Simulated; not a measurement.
## What biaxial strain −1.00 %, plane normal [001], relaxed out of plane does to BeS

Take BeS in the zinc blende structure (space group F-43m, No. 216; a = 4.8761 Å) as the base. Axes: x, y, z lie along the cube axes.

The change: biaxial strain −1.00 %, plane normal [001], relaxed out of plane (Cartesian); in-plane vectors clamped, the third vector and the atoms free.

Method: PBE/PAW, no spin-orbit coupling. k-mesh 12×12×12 (Γ-centred); smearing 0.05 eV (Fermi–Dirac).

```tsv
quantity	base	changed	shift
volume per atom	14.49 Å³	14.31 Å³	-0.18 Å³
space group	F-43m (No. 216)	I-4m2 (No. 119)	–
energy relative to the base (free energy F)	0 meV/atom	+1.6 meV/atom	+1.6 meV/atom
pressure (mean of the normal stresses, compression positive)	0.00 GPa	1.18 GPa	+1.185 GPa
band gap	3.15 eV	3.04 eV	-0.105 eV
gap character	–	indirect, Γ → X	–
smallest direct gap	5.61 eV	5.59 eV	-0.027 eV
electron mass	0.84 mₑ along k, 0.29 mₑ across (at X)	0.81 mₑ along k, 0.29 mₑ across (at X)	–
valence-band top at Γ (three highest levels, from the VBM)	0.00, 0.00, 0.00 eV	0.00, 0.00, -0.10 eV	–
valley order (the lowest conduction-band minima on the path, energy above the VBM, named in the base's zone)	X along ⟨100⟩ 3.15 eV	X along [010] 3.04 eV; X along [001] 3.18 eV	–
out-of-plane strain	–	+0.76 %	–
ratio −ε⊥/ε∥	–	0.76	–
mean in-plane stress (compression positive)	–	+1.8 GPa	–
```

Masses are band curvatures over ±0.01 Å⁻¹ around the edge. Along k means along the line from Γ to the band edge. No phonon test of stability was made. k-point labels follow each cell's own Brillouin zone.
